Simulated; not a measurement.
Band offsets of GaN less AlN at a (001) junction, both in the zinc blende type (AlN and GaN held in this type, which need not be the stable form) on the lattice of AlN strained by +2 %, plain interfaces, from a 6/6 superlattice relaxed at PBE. Every level ran on that geometry; hybrids on coarser meshes.

Methods: PBE (plane waves to 420 eV, PAW); r2SCAN (plane waves to 500 eV, PAW); HSE06 (plane waves to 420 eV, PAW); HSE06 with spin-orbit coupling (plane waves to 420 eV, PAW). Geometries and values that name no level are of the first. Values not marked SOC have no spin–orbit coupling; PBE gaps are too small against experiment. Its k-point mesh 8×8×1, Fermi–Dirac width 0.01 eV. HSE06 ran on meshes of its own (6×6×5, 6×6×4, 5×5×1, 5×5×4); its edges and gaps are taken over the mesh and over extra points off it, mostly where PBE has its edges.

| level | valence offset (eV) | conduction offset (eV) | alignment |
|---|---|---|---|
| PBE | +0.65 | -0.86 | type I |
| r2SCAN | +0.70 | -1.00 | type I |
| HSE06 edges, PBE line-up | ___ | ___ | ___ |
| HSE06 | ___ | ___ | – |
| HSE06+SOC | ___ | ___ | ___ |

### Question
What belongs in the gaps?

### Answer

- HSE06 edges, PBE line-up, valence offset (eV): +0.75
- HSE06 edges, PBE line-up, conduction offset (eV): -0.74
- HSE06 edges, PBE line-up, alignment: type I
- HSE06, valence offset (eV): +0.71
- HSE06, conduction offset (eV): -0.78
- HSE06+SOC, valence offset (eV): +0.71
- HSE06+SOC, conduction offset (eV): -0.78
- HSE06+SOC, alignment: type I

Against the last row, PBE's valence offset differs by -0.06 eV and its conduction offset by -0.08 eV (PBE less that row).
